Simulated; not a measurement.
Input for (BaZrO3)4/(LaScO3)4 cubic perovskite (001) superlattice on LaScO3 (LaScO3 held in this type, which need not be the stable form; untilted, as the cell's symmetry holds it, where a distortion can lie lower; ending in P4mm with a mean c/a of 1.08, so no longer cubic):

Input:
```yaml
crystal:
  lattice:
    - [4.07074073, 0.0, 0.0]
    - [0.0, 4.07074073, 0.0]
    - [0.0, 0.0, 33.719302378]
  atoms:
    - { symbol: Ba, position: [0.0, 0.0, 0.0] }
    - { symbol: O, position: [0.5, 0.5, 0.0] }
    - { symbol: Zr, position: [0.5, 0.5, 0.0646378] }
    - { symbol: O, position: [0.5, 0.0, 0.0646378] }
    - { symbol: O, position: [0.0, 0.5, 0.0646378] }
    - { symbol: Ba, position: [0.0, 0.0, 0.1292757] }
    - { symbol: O, position: [0.5, 0.5, 0.1292757] }
    - { symbol: Zr, position: [0.5, 0.5, 0.1939135] }
    - { symbol: O, position: [0.5, 0.0, 0.1939135] }
    - { symbol: O, position: [0.0, 0.5, 0.1939135] }
    - { symbol: Ba, position: [0.0, 0.0, 0.2585513] }
    - { symbol: O, position: [0.5, 0.5, 0.2585513] }
    - { symbol: Zr, position: [0.5, 0.5, 0.3231891] }
    - { symbol: O, position: [0.5, 0.0, 0.3231891] }
    - { symbol: O, position: [0.0, 0.5, 0.3231891] }
    - { symbol: Ba, position: [0.0, 0.0, 0.387827] }
    - { symbol: O, position: [0.5, 0.5, 0.387827] }
    - { symbol: Zr, position: [0.5, 0.5, 0.4524648] }
    - { symbol: O, position: [0.5, 0.0, 0.4524648] }
    - { symbol: O, position: [0.0, 0.5, 0.4524648] }
    - { symbol: La, position: [0.0, 0.0, 0.5149648] }
    - { symbol: O, position: [0.5, 0.5, 0.5149648] }
    - { symbol: Sc, position: [0.5, 0.5, 0.575327] }
    - { symbol: O, position: [0.5, 0.0, 0.575327] }
    - { symbol: O, position: [0.0, 0.5, 0.575327] }
    - { symbol: La, position: [0.0, 0.0, 0.6356891] }
    - { symbol: O, position: [0.5, 0.5, 0.6356891] }
    - { symbol: Sc, position: [0.5, 0.5, 0.6960513] }
    - { symbol: O, position: [0.5, 0.0, 0.6960513] }
    - { symbol: O, position: [0.0, 0.5, 0.6960513] }
    - { symbol: La, position: [0.0, 0.0, 0.7564135] }
    - { symbol: O, position: [0.5, 0.5, 0.7564135] }
    - { symbol: Sc, position: [0.5, 0.5, 0.8167757] }
    - { symbol: O, position: [0.5, 0.0, 0.8167757] }
    - { symbol: O, position: [0.0, 0.5, 0.8167757] }
    - { symbol: La, position: [0.0, 0.0, 0.8771378] }
    - { symbol: O, position: [0.5, 0.5, 0.8771378] }
    - { symbol: Sc, position: [0.5, 0.5, 0.9375] }
    - { symbol: O, position: [0.5, 0.0, 0.9375] }
    - { symbol: O, position: [0.0, 0.5, 0.9375] }
basis:
  ecutwfc: 420
  ecutrho_ratio: 4
  xc_grid: 2
kpoints:
  mp_grid: { grid: [9, 9, 1] }
hamiltonian:
  xc: pbe
  dispersion: none
  pseudopotentials: { kind: paw }
scf:
  n_extra_bands: 42
  occupations: { method: fermi_dirac, width: 0.05 }
output:
  forces: true
  stress: true
  eigenstates:
    kpoints:
      - [0, 0, 0]
      - [0, 0, 0.5]
      - [0.5, 0.5, 0]
      - [0.5, 0, 0]
      - [0, 0.5, 0]
    e_range: [-4.0, 6.0]
    localisation: true
relax:
  f_tol: 0.02
  max_steps: 60
  cell: { fix: [a, b, angles], stress_tol: 0.08 }
```

These are PBE (plane waves to 420 eV, PAW) values and carry that method's errors. No spin–orbit coupling. Its k-point mesh 9×9×1, Fermi–Dirac width 0.05 eV.

What does the end of the output print (band table and long remarks left out, numbers rounded to eight decimals)?


```
SCF converged after 6 iterations
Free energy (F): -87768.794318 eV
Harris-Foulkes:  -87768.794318 eV  (|F-HF|=3.64e-10)
Internal energy: -87768.794318 eV  (E = F + TS)
E sigma→0 (E₀):  -87768.794318 eV
Fermi energy:    11.366973 eV
--- Per-component energies (eV) ---
  E_band       = -948.975565
  E_kinetic    = 8069.809346
  E_local      = -16635.911398  (includes V_loc(G=0)·N_el)
  E_nonlocal   = 2380.941178
  E_hartree    = 5991.667400
  E_xc         = -4101.065681
  E_vxc        = -4720.584201  (∫ρ·V_xc dr)
  E_paw        = -61991.739587  (= ΣΔE_a)
  E_vpaw       = -2026.624481  (= ΣTr[D̂ρ^β])
  E_aug_tail   = 0.058774  (compensation charges beyond the density's cutoff)
  E_ewald      = -21482.554350
  E_smearing   = 0.000000  (= −TS)
  E_closure    = 0.000000  (closes the sum)
  Σ components = -87768.794318   (vs F -87768.794318, Δ=0.00e0)
--- Forces (eV/Å), atoms counted from 1 ---
  atom   1  Ba     0.00000000     0.00000000    -0.00015167
  atom   2  O      0.00000000     0.00000000    -0.00730256
  atom   3  Zr    0.00000000    0.00000000     0.00714241
  atom   4  O     0.00000000     0.00000000    -0.00187341
  atom   5  O      0.00000000    0.00000000    -0.00187341
  atom   6  Ba    0.00000000    0.00000000     0.00191048
  atom   7  O      0.00000000     0.00000000    -0.00657108
  atom   8  Zr    0.00000000    0.00000000     0.00794385
  atom   9  O     0.00000000     0.00000000    -0.00012508
  atom  10  O      0.00000000    0.00000000    -0.00012508
  atom  11  Ba    0.00000000    0.00000000     0.00676116
  atom  12  O      0.00000000     0.00000000    -0.00993462
  atom  13  Zr    0.00000000    0.00000000     0.00198027
  atom  14  O     0.00000000     0.00000000    -0.00120283
  atom  15  O      0.00000000    0.00000000    -0.00120283
  atom  16  Ba     0.00000000     0.00000000    -0.00496990
  atom  17  O     0.00000000    0.00000000     0.00856946
  atom  18  Zr    0.00000000    0.00000000     0.00219243
  atom  19  O     0.00000000     0.00000000    -0.00120138
  atom  20  O      0.00000000    0.00000000    -0.00120138
  atom  21  La    0.00000000    0.00000000     0.00957175
  atom  22  O      0.00000000     0.00000000    -0.00254392
  atom  23  Sc    0.00000000    0.00000000     0.00621419
  atom  24  O     0.00000000     0.00000000    -0.00337864
  atom  25  O      0.00000000    0.00000000    -0.00337864
  atom  26  La     0.00000000     0.00000000    -0.00010144
  atom  27  O      0.00000000     0.00000000    -0.00081831
  atom  28  Sc    0.00000000    0.00000000     0.00549765
  atom  29  O     0.00000000     0.00000000    -0.00401506
  atom  30  O      0.00000000    0.00000000    -0.00401506
  atom  31  La    0.00000000    0.00000000     0.00774282
  atom  32  O      0.00000000     0.00000000    -0.00710547
  atom  33  Sc    0.00000000    0.00000000     0.00764764
  atom  34  O     0.00000000     0.00000000    -0.00377707
  atom  35  O      0.00000000    0.00000000    -0.00377707
  atom  36  La    0.00000000    0.00000000     0.00643805
  atom  37  O      0.00000000     0.00000000    -0.01072524
  atom  38  Sc    0.00000000    0.00000000     0.00718564
  atom  39  O     0.00000000     0.00000000    -0.00272961
  atom  40  O      0.00000000    0.00000000    -0.00272961
  max |Σ_I F_I| component: 3.26e-5 eV/Å
--- Stress (GPa, compression-positive) ---
        4.163186       0.000000      0.000000
        0.000000       4.163186       0.000000
       0.000000       0.000000       0.015192
  P = ⅓ Tr σ = 2.7805 GPa (27.805 kbar)
--- Relaxed structure (19 steps of the walk, 18 accepted, 2 SCFs on fresh bases) ---
  F+E_penalty+E_count = -87768.79431789 eV   max|allowed force component| = 1.072e-2 eV/Å   (the final SCF, on the basis selected at the relaxed cell)
  cell:  # Å, volume = 580.4185 Å³
    - [4.07074073, 0.0, 0.0]
    - [0.0, 4.07074073, 0.0]
    - [0.0, 0.0, 35.02631054]
  atoms:
    - { symbol: Ba, position: [0.0, 0.0, 0.01175324] }
    - { symbol: O, position: [0.5, 0.5, 0.00472177] }
    - { symbol: Zr, position: [0.5, 0.5, 0.07242247] }
    - { symbol: O, position: [0.5, 0.0, 0.06609495] }
    - { symbol: O, position: [0.0, 0.5, 0.06609495] }
    - { symbol: Ba, position: [0.0, 0.0, 0.13647318] }
    - { symbol: O, position: [0.5, 0.5, 0.13054772] }
    - { symbol: Zr, position: [0.5, 0.5, 0.19847628] }
    - { symbol: O, position: [0.5, 0.0, 0.19177121] }
    - { symbol: O, position: [0.0, 0.5, 0.19177121] }
    - { symbol: Ba, position: [0.0, 0.0, 0.26222676] }
    - { symbol: O, position: [0.5, 0.5, 0.25646352] }
    - { symbol: Zr, position: [0.5, 0.5, 0.32432444] }
    - { symbol: O, position: [0.5, 0.0, 0.31760990] }
    - { symbol: O, position: [0.0, 0.5, 0.31760990] }
    - { symbol: Ba, position: [0.0, 0.0, 0.38841441] }
    - { symbol: O, position: [0.5, 0.5, 0.38232172] }
    - { symbol: Zr, position: [0.5, 0.5, 0.45002351] }
    - { symbol: O, position: [0.5, 0.0, 0.44382465] }
    - { symbol: O, position: [0.0, 0.5, 0.44382465] }
    - { symbol: La, position: [0.0, 0.0, 0.52154789] }
    - { symbol: O, position: [0.5, 0.5, 0.50731430] }
    - { symbol: Sc, position: [0.5, 0.5, 0.57386158] }
    - { symbol: O, position: [0.5, 0.0, 0.56206730] }
    - { symbol: O, position: [0.0, 0.5, 0.56206730] }
    - { symbol: La, position: [0.0, 0.0, 0.64689560] }
    - { symbol: O, position: [0.5, 0.5, 0.63063564] }
    - { symbol: Sc, position: [0.5, 0.5, 0.69824916] }
    - { symbol: O, position: [0.5, 0.0, 0.68696293] }
    - { symbol: O, position: [0.0, 0.5, 0.68696293] }
    - { symbol: La, position: [0.0, 0.0, 0.77131789] }
    - { symbol: O, position: [0.5, 0.5, 0.75503649] }
    - { symbol: Sc, position: [0.5, 0.5, 0.82268586] }
    - { symbol: O, position: [0.5, 0.0, 0.81139676] }
    - { symbol: O, position: [0.0, 0.5, 0.81139676] }
    - { symbol: La, position: [0.0, 0.0, 0.89551367] }
    - { symbol: O, position: [0.5, 0.5, 0.87943919] }
    - { symbol: Sc, position: [0.5, 0.5, 0.94755771] }
    - { symbol: O, position: [0.5, 0.0, 0.93580832] }
    - { symbol: O, position: [0.0, 0.5, 0.93580832] }
```

Cost: around 80 core-minutes (rough).
